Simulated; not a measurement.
CsCl-type TlI (high-temperature phase), treated with G0W0@r²SCAN (unnamed code hard PAW, contour deformation, complete-basis limit).

Numerical settings: largest k mesh 8×8×8 (not extrapolated in the mesh).

Cell (measured lattice):

```cif
data_ITl
_chemical_formula_sum 'Tl1 I1'
_space_group_name_H-M_alt 'Pm-3m'
_space_group_IT_number 221
_space_group_name_Hall '-P 4 2 3'
_cell_length_a 4.20500
_cell_length_b 4.20500
_cell_length_c 4.20500
_cell_angle_alpha 90.000
_cell_angle_beta 90.000
_cell_angle_gamma 90.000
loop_
_atom_site_label
_atom_site_type_symbol
_atom_site_symmetry_multiplicity
_atom_site_Wyckoff_symbol
_atom_site_fract_x
_atom_site_fract_y
_atom_site_fract_z
_atom_site_occupancy
Tl1 Tl 1 a 0.00000 0.00000 0.00000 1
I1 I 1 b 0.50000 0.50000 0.50000 1
```

What does this level give for the band gap?


* **band gap**: 2.87 eV

Note: cell and atoms aren't relaxed at this level; the gap holds a correction of +0.17 eV to the complete basis, taken at k points off the band edges; the gap is lowered by 0.03 eV for band edges off the mesh, as the parent functional finds them.

Spin–orbit coupling is not included; with these elements it can move the gap by several tenths of an eV or more.
